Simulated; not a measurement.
**PtSe2: strain along the normal**

PtSe2 (1T layered, P-3m1, 19.804 Å³/atom and stress up to 0.01 GPa in the relaxed cell, c along z) under an equal strain ε in the (0001) plane with the normal axis free, as in a coherent film. PBE-D3(BJ) in a plane-wave DFT program (PAW, default set), 420 eV, 18×18×12 Γ-centred mesh, Fermi-Dirac smearing 0.10 eV; ions are relaxed, or left where forces stay under 0.02 eV/Å, within the symmetry of each cell. Against the start cell, which lies near the measured one, the relaxed cell differs by -2.9 % in volume and -5.1 % in c; the values below rest on it.

Here s stands for strain and y for normal strain.

```csv
strain (%),normal strain (%)
-3.00,?
-1.50,2.15
-1.00,1.41
-0.50,0.69
0.00,0.00
0.50,-0.67
1.00,-1.33
1.50,-1.96
```

Question: Fit y against s with a straight line, and predict the withheld value at s = -3.00.

Answer: Means: s 0, y 0.041. About the means, the sum of products is -9.5850 and the sum of squares of s is 7.0000; the slope is their ratio. Least squares gives y = 0.041 - 1.3693·s. Residuals (row less fit): 0.055, 0.000, -0.036, -0.041, -0.026, -0.002, 0.053; standard error 0.044 (degrees of freedom: 5). The slope, -1.37 ± 0.02, is the elastic response of the normal axis, −2C13/C33. At the withheld row, y = 0.041 - 1.3693 × (-3.0) = 4.149%. The calculation gives 4.58%, 0.431% above the prediction (6.6 % of the range of y in the table). The row lies outside the fitted rows, so this is an extrapolation. From the scatter of the fitted rows alone, a prediction at this place has a standard error of 0.068%, so the miss is 6.3 times that.

A polynomial of degree 2 through the 12 other runs of the series gives 4.52 there, so most of the miss is curvature that the fit leaves out. This level leaves no gap over 0.05 eV at strain -3.00, -1.50, -1.00, -0.50, 0.00, 0.50, 1.00, 1.50 %. Spin-orbit coupling is left out, which can shift these values for the heavy elements here. Rows are the converged runs of the series near zero and its far end; series whose fitted rows scatter by over a few per cent of the range, as at a crossing or softening among them, aren't shown in this form, nor equations of state whose B0' disagrees with the runs' pressures. Most that stay on the fit to the last digits aren't either.
